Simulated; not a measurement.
# Response to strain in KF

Consider KF in the rock salt structure (space group Fm-3m, No. 225; a = 5.4207 Å).

Strains are applied to the cell and any free atomic positions relax.

The values are results of PBE (plane waves to 420 eV, PAW, scalar-relativistic without spin-orbit coupling), not measurements.

Notes on the quantities. energy relative to the base: free energy F.

| isotropic strain (%) | energy relative to the base (meV/atom) |
|---|---|
| -2.5 | 11.2 |
| -2 | 7.0 |
| -1.5 | 3.9 |
| -1 | ? |
| 0 | 0.0 |
| 1 | 1.6 |
| 2 | 6.0 |
| 2.5 | 9.2 |
| 3 | 13.0 |

Q: Fit ΔE = Aε² + Bε³ (ε in %) to the rows shown and predict the withheld row.

A: Least squares on the printed values gives A = 1.63 and B = -0.063 meV/atom (largest residual 0.0 meV/atom); this predicts 1.7 meV/atom, and the run gives 1.7 meV/atom, in agreement.

No phonon test of stability was made.

The program is a code for electronic structure.
